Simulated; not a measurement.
Start from BeSe in the zinc blende structure (space group F-43m, No. 216; a = 5.082 Å).

Computed with LDA, no spin-orbit coupling.

Strains are applied to the cell and any free atomic positions relax.

One change was made to it. Results:

The electron mass goes from 0.83 mₑ along k, 0.26 mₑ across (at X) to 0.81 mₑ along k, 0.25 mₑ across (at X); the smallest direct gap rises by 0.38 eV (4.43 eV → 4.81 eV); the hole mass (degenerate bands, along [100]) changes from 0.24, 0.45, 0.45 mₑ (at Γ) to 0.25, 0.41, 0.41 mₑ (at Γ); the pressure rises by 5.72 GPa (-0.01 GPa → 5.71 GPa); the mean deformation potential ΔEg/Δln V of the fundamental gap (indirect, Γ to X) is +2.3 eV.

Question: Which change produced these results?
A) isotropic strain −2.00 %
B) isotropic strain +2.50 %
C) isotropic strain +3.00 %
D) isotropic strain −2.50 %

Answer: A, isotropic strain −2.00 %. For comparison, the electron mass in the other runs: isotropic strain +3.00 % gives 0.88 mₑ along k, 0.27 mₑ across (at X); isotropic strain +2.50 % gives 0.87 mₑ along k, 0.27 mₑ across (at X); isotropic strain −2.50 % gives 0.80 mₑ along k, 0.25 mₑ across (at X).

Effective masses come from finite differences of ±0.01 Å⁻¹. Along k means along the line from Γ to the band edge. Stability against distortions was not tested.
